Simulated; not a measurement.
The parent structure is AlCo in the CsCl type structure (space group Pm-3m, No. 221; a = 2.8521 Å; non-magnetic). Axes: x, y, z lie along the cube axes.

Calculations: PBE (PAW; 420 eV plane waves; spin-orbit coupling left out).

Before the change:

```
Quantity                        Result
-----------------------------  -------
Shortest interatomic distance  2.470 Å
```

Now apply this change: a free-standing slab of 7 layers (14 atoms, 2 a layer) is cut normal to [110], with 15 Å of vacuum and the in-plane cell held at bulk.

Q: Predict the new excess energy per area of both faces and shortest interatomic distance.

A: The excess energy per area of both faces (slab less bulk energy over the cell's area: twice a surface energy) comes out as 4.3 J/m² (uncertain by up to 0.2 J/m²); the shortest interatomic distance drops by 0.074 Å to 2.396 Å.

The excess energy carries the mismatch between the slab's and the bulk's meshes. Whether these cells are dynamically stable was not tested. Seeded moments were not kept for the base. The final runs are not spin-polarised.
